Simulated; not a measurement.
Bi2Te3: stacking variants

The reference is Bi2Te3 in the Bi2Te3 type structure (space group R-3m, No. 166; a = 4.395 Å, c = 31.384 Å (hexagonal axes)).

Each stacking is relaxed in cell and atoms but kept its starting symmetry, so layers that start with Te directly above Te could not slide sideways to a better stacking; a/√3 is a third of the long diagonal of a hexagonal layer's cell, and shifts in brackets are in units of the in-plane vectors.

All numbers come from DFT with r2SCAN+rVV10, PAW potentials and a 500 eV plane-wave cutoff, scalar-relativistic without spin-orbit coupling.

Notes on the quantities. gap character: in this cell's own zone, which can be folded.

| variant | gap character | density | band gap | shortest interatomic distance |
|---|---|---|---|---|
| base | direct at Γ | 7.60 g/cm³ | 0.68 eV | 3.061 Å |
| one layer a cell, next layer not shifted, start P-3m1 | direct at Γ | 7.46 g/cm³ | 0.87 eV | 3.057 Å |
| one layer a cell, next layer shifted by a/√3 one way, start R-3m | indirect, T–H₂ (25 % along) → Γ | 6.98 g/cm³ | 1.01 eV | 3.054 Å |
| two layers a cell, second turned by 180° and shifted by a/√3 one way, start P6_3mc | direct at Γ | 7.54 g/cm³ | 0.78 eV | 3.057 Å |
| two layers a cell, second turned by 180° and not shifted, start P6_3/mmc | indirect, Γ–M (29 % along) → Γ | 6.96 g/cm³ | 1.00 eV | 3.054 Å |
| two layers a cell, second shifted by a/√3 one way, start P-3m1 | direct at Γ | 7.27 g/cm³ | 0.84 eV | 3.056 Å |

With Bi and Te present, leaving out spin-orbit coupling can change the band edges. No phonon test of stability was made. k-point labels follow each cell's own Brillouin zone.
